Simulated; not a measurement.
## A computed series for BN: response to strain

Consider BN in the zinc blende structure (space group F-43m, No. 216).

```xyz
2
Lattice="0.0000 1.8123 1.8123 1.8123 0.0000 1.8123 1.8123 1.8123 0.0000" Properties=species:S:1:pos:R:3 pbc="T T T"
B      0.0000     0.0000     0.0000
N      0.9062     0.9062     0.9062
```

Cartesian axes are those of the cell as printed.

Strains are applied to the cell and any free atomic positions relax; under biaxial strain the out-of-plane vector relaxes too.

Method: Kohn–Sham DFT with the PBE functional, run with PAW and 420 eV plane waves, scalar-relativistic without spin-orbit coupling.

Notes on the quantities. energy relative to the base: free energy F.

```csv
"biaxial strain, plane normal [111], relaxed out of plane (%)",energy relative to the base (meV/atom)
-2.08,17.4
-1.67,?
-1.25,6.1
-0.83,2.7
-0.42,0.7
0,0.0
```

Question: Fit ΔE = Aε² + Bε³ (ε in %) to the rows shown and predict the withheld row.

Answer: Least squares on the printed values gives A = 3.77 and B = -0.12 meV/atom (largest residual 0.0 meV/atom); this predicts 11.1 meV/atom, and the run gives 11.1 meV/atom, in agreement.

Whether these cells are dynamically stable was not tested.
